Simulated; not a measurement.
The reference is SnO (space group Cmce, No. 64; a = 4.509 Å, b = 5.163 Å, c = 12.144 Å; a layered polymorph, not the common tetragonal form).

Levels (PAW): r2SCAN+rVV10 (500 eV, scalar-relativistic without spin-orbit coupling); HSE06 (420 eV, without spin-orbit coupling).

Its gap is 1.64 eV with r2SCAN+rVV10 and 2.10 eV with HSE06.

Modification: a negative pressure, −1 GPa.

With r2SCAN+rVV10 the gap becomes 1.82 eV.

Question: If the HSE06 correction stayed the same, what would the HSE06 gap be, and what does the HSE06 run give?

Answer: A rigid correction of +0.46 eV gives 2.28 eV. The HSE06 run gives 2.30 eV, so the two effects roughly add.

Single points use the geometry relaxed with r2SCAN+rVV10. HSE06 was sampled on its mesh, a few special points and the semilocal edge points, so its gap is an upper bound. Load acts through the strain it causes; cell and atoms are relaxed under it. No phonon test of stability was made.
